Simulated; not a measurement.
Adsorption energy and surface dipole of F on the 1x1 (0001) surface of TiB2 (cut with top plane Ti), one in a 1x1 cell, started at the site 'over B at depth 1.5 Å', worked from the runs' numbers; total energies count from the potentials' own zero.

Host crystal: TiB2, a metal or without a clear band gap (PBE).

These are PBE (plane waves to 420 eV, PAW) values and carry that method's errors.

Model: 11-atom slab, 9.6 Å thick at the start under the adsorbate (thin: gaps and levels are the slab's own), 10x10x1 mesh, Fermi-Dirac 0.1 eV, dipole correction, 4 atoms held, the rest relaxed; held to the start's symmetry, so lower structures may exist; no spin, no spin-orbit, no U, no dispersion correction. At the end it is bonded to 3 Ti. In PBE it is, or lies within 0.03 eV of, the lowest of the starts that converged.

```json
[
 {"quantity": "slab with the adsorbate", "value": "-11752.550 eV"},
 {"quantity": "clean slab, same cell and mesh", "value": "-10941.580 eV"},
 {"quantity": "reference, ½ F2(g)", "value": "-805.593 eV"},
 {"quantity": "area of the cell", "value": "7.96 Å²"},
 {"quantity": "change of the step from the bottom to the top vacuum level", "value": "0.080 eV"}
]
```

Question: What is the adsorption energy against this reference?

Answer: E(slab + adsorbate) − E(slab) − E(reference) = -5.38 eV, so in this state the adsorbate is more stable than in the reference, at a coverage of 12.56 a nm².
